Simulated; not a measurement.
Rocksalt MgSe under load (space group R-3m), r2SCAN with spin-orbit coupling, rigid bands. Condition of this run: uniaxial stress along [111] of -1 GPa (compression positive) (the target of the relaxation). Band gap 2.30 eV, N_c = 1.35e19 cm⁻³ and N_v = 2.35e19 cm⁻³ at 300 K, direction-averaged conductivity masses of 0.308 mₑ (electrons) and 0.876 mₑ (holes). Take k_BT = 0.02585 eV.

Q: What built-in voltage has an abrupt junction with N_A = 1e17 and N_D = 1e18 cm⁻³, all dopants ionised?

A: V_bi = E_g/e − (k_BT/e) ln(N_c N_v/(N_A N_D)) = 2.30 − 0.02585 × 8.06 = 2.09 V, for the computed gap.

Q: What thermal injection velocity √(2k_BT/πm) limits a ballistic channel?

A: 9.69e6 cm/s for electrons and 5.75e6 cm/s for holes, a ratio of √(m_h/m_e) = 1.69, for dilute carriers and the direction-averaged masses. Under this load the holes' mass depends strongly on direction, so a real channel's value depends on its orientation.

Q: Find the intrinsic carrier density and the intrinsic Fermi level.

A: n_i = √(N_c N_v) exp(−E_g/2k_BT) = 1.78e19 × exp(−44.48) = 8.5e-1 cm⁻³. The level lies (k_BT/2) ln(N_v/N_c) = 7 meV from mid-gap (positive towards the conduction band). Each 0.1 eV added to the gap lowers n_i by a factor of 6.9.

Rigid bands with the computed gap; masses take one relaxation time for all states.
